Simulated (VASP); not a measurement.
# InP: band gap against strain

InP (zinc blende, F-43m, 25.380 Å³/atom and stress up to 0.02 GPa in the relaxed cell, cube axes along x, y and z) under an engineering shear γ in the xy plane. PBEsol in VASP (plane waves, PAW), 480 eV, 10×10×10 Γ-centred mesh, Gaussian smearing 0.05 eV; ions are relaxed, or left where forces stay under 0.02 eV/Å, within the symmetry of each cell. Gaps are the smallest on the run's k-mesh, which can miss an edge that lies off it, without spin-orbit coupling; in all rows the valence edge lies at Γ and the conduction edge at Γ.

Here s stands for strain and Eg for gap.

| strain (%) | gap (eV) |
|---|---|
| 0.00 | 0.570 |
| 0.50 | 0.553 |
| 1.00 | 0.535 |
| 1.50 | 0.517 |
| 3.00 | ? |

Task: Fit Eg against s with a straight line, and predict the withheld value at s = 3.00.

Result: Means: s 0.75000, Eg 0.5437. About the means, the sum of products is -0.044250 and the sum of squares of s is 1.2500; the slope is their ratio. Least squares gives Eg = 0.5703 - 0.03540·s. Residuals (row less fit): -0.0003, 0.0004, 0.0001, -0.0002; standard error 0.0004 (degrees of freedom: 2). Over these rows the gap moves by -3.54 ± 0.03 eV per unit strain. At the withheld row, Eg = 0.5703 - 0.03540 × 3.0 = 0.4641 eV. The calculation gives 0.456 eV, 0.0081 eV below the prediction (7.1 % of the range of Eg in the table). The row lies outside the fitted rows, so this is an extrapolation. The scatter of the fitted rows lies at the last printed digit.

A polynomial of degree 2 through the 6 other runs of the series gives 0.456 there, so most of the miss is curvature that the fit leaves out. Spin-orbit coupling is left out, which can shift this property for InP. Rows are the converged runs of the series near zero and its far end, less any whose ions stayed unrelaxed beside relaxed ones; series whose fitted rows scatter by over a few per cent of the range, as at a crossing or softening among them, aren't shown in this form. Most that stay on the fit to the last digits aren't either.
